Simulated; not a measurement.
HgS, response to strain

Consider HgS in the zinc blende structure (space group F-43m, No. 216; a = 5.9916 Å). Axes: x, y, z lie along the cube axes.

Strains are applied to the cell and any free atomic positions relax.

Computed with PBE, no spin-orbit coupling.

Candidates:
(a) uniaxial strain ε_zz = +1.50 %
(b) uniaxial strain ε_zz = −3.00 %
(c) uniaxial strain ε_zz = +1.00 %

Notes on the quantities. energy relative to the base: free energy F.

Order them by energy relative to the base, lowest first.

(c) uniaxial strain ε_zz = +1.00 % (+0.5 meV/atom), (a) uniaxial strain ε_zz = +1.50 % (+1.1 meV/atom), (b) uniaxial strain ε_zz = −3.00 % (+4.8 meV/atom)

The mesh was chosen for an insulator and is coarse for the gapless case. Whether these cells are dynamically stable was not tested. All final runs are without spin polarisation.
